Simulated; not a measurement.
MgO under load (space group I4/mmm), PBE, rigid bands. Condition of this run: uniaxial stress along [001] of -3 GPa (compression positive) (the target of the relaxation). Band gap 4.64 eV, N_c = 5.23e18 cm⁻³ and N_v = 1.48e20 cm⁻³ at 300 K, conductivity masses along x (a = (0.00, 2.10, 2.13) Å; b = (2.10, 0.00, 2.13) Å; c = (2.10, 2.10, 0.00) Å) of 0.359 mₑ (electrons) and 2.30 mₑ (holes). Take k_BT = 0.02585 eV.

Question: Find the intrinsic carrier density and the intrinsic Fermi level.

Answer: n_i = √(N_c N_v) exp(−E_g/2k_BT) = 2.78e19 × exp(−89.74) = 3.0e-20 cm⁻³. The level lies (k_BT/2) ln(N_v/N_c) = 43 meV from mid-gap (positive towards the conduction band). Each 0.1 eV added to the gap lowers n_i by a factor of 6.9.

Question: What thermal injection velocity √(2k_BT/πm) limits a ballistic channel along the direction named?

Answer: 8.98e6 cm/s for electrons and 3.55e6 cm/s for holes, a ratio of √(m_h/m_e) = 2.53, for dilute carriers.

Question: A film of it is 5 nm thick, with its normal along the direction named. Estimate the confinement energies in an infinite well.

Answer: ħ²π²/(2m t²) = 0.376 eV·nm²/(m/mₑ × t²) gives 41.9 meV for electrons and 6.54 meV for holes, so the gap would widen to about 4.69 eV. Finite barriers and nonparabolic bands lower this, and with several valleys or bands the heaviest mass along the normal sets the lowest level, not this average.

Rigid bands with the computed gap; masses take one relaxation time for all states. Spin-orbit coupling is left out. Geometry: cell and atoms relaxed with PBEsol.
